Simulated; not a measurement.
Defect migration in chalcopyrite CuInS2: interstitial H, charge state +1. These are PBE, PAW (plane waves to 420 eV) values and carry that method's errors.

64-site cell at the relaxed PBE lattice, one k-point at (0.250, 0.250, 0.250), smearing 0.05 eV, spin-restricted, no finite-size correction. No zero-point or tunnelling terms. PBE gaps are too small, and in this host the defect's levels may merge with the bands. The charge state is imposed; whether it is stable for some Fermi level was not computed. Sites that were not tried may lie lower.

Barriers: single points on a 2×2×2 k-point mesh shifted by half a step at the bands' geometries (they differ from the bands' own by up to 0.06 eV, and are uncertain by about as much).

The step: several atoms move together, H the farthest. Atoms about the jump, Cartesian Å from the middle of the jump, before and after:

```json
[
 {"atom": "H1", "x0": "0.66", "y0": "-0.04", "z0": "0.62", "x1": "-0.66", "y1": "0.04", "z1": "-0.62"},
 {"atom": "S2", "x0": "-0.01", "y0": "0.81", "z0": "-0.26", "x1": "0.31", "y1": "0.71", "z1": "0.07"},
 {"atom": "In3", "x0": "-1.48", "y0": "-0.91", "z0": "-1.55", "x1": "-1.97", "y1": "-1.56", "z1": "-2.09"},
 {"atom": "Cu4", "x0": "1.82", "y0": "-1.20", "z0": "1.73", "x1": "1.46", "y1": "-0.83", "z1": "1.40"},
 {"atom": "In5", "x0": "-1.48", "y0": "2.11", "z0": "1.47", "x1": "-1.38", "y1": "2.06", "z1": "1.44"},
 {"atom": "S6", "x0": "-2.94", "y0": "-2.22", "z0": "-0.02", "x1": "-2.94", "y1": "-2.20", "z1": "0.09"},
 {"atom": "S7", "x0": "0.03", "y0": "-2.05", "z0": "2.81", "x1": "0.04", "y1": "-2.03", "z1": "2.78"},
 {"atom": "S8", "x0": "-2.78", "y0": "0.42", "z0": "2.77", "x1": "-2.76", "y1": "0.44", "z1": "2.78"}
]
```

**Question.** Where do these atoms stand at the saddle point, and how high is it?

**Answer.** 
```tsv
atom	x	y	z
H1	-0.83	-0.28	0.03
S2	0.21	0.61	0.09
In3	-1.75	-1.29	-1.96
Cu4	1.51	-0.81	1.44
In5	-1.37	2.09	1.46
S6	-2.92	-2.20	0.02
S7	0.06	-2.03	2.78
S8	-2.75	0.45	2.78
```
It lies 0.63 eV above the start and 0.12 eV above the end. The saddle point's order was not checked.
